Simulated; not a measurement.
# Response to strain in InAs

Start from InAs in the zinc blende structure (space group F-43m, No. 216; a = 6.087 Å).

Strains are applied to the cell and any free atomic positions relax.

Level of theory: PBEsol (plane waves to 420 eV, PAW, scalar-relativistic without spin-orbit coupling).

Only one of these has a band gap at this level of theory. Which?
(A) isotropic strain +0.50 %
(B) isotropic strain −3.00 %
(C) isotropic strain −0.50 %

B, isotropic strain −3.00 %. Computed: isotropic strain −0.50 %: zero; isotropic strain −3.00 %: 0.07 eV; isotropic strain +0.50 %: zero

The mesh was chosen for an insulator and is coarse for the gapless case. Whether these cells are dynamically stable was not tested. The final runs are not spin-polarised. Real InAs is a narrow-gap semiconductor: the zero gaps near the unstrained cell come from PBEsol's underestimate of the gap.

The program is an electronic-structure code.
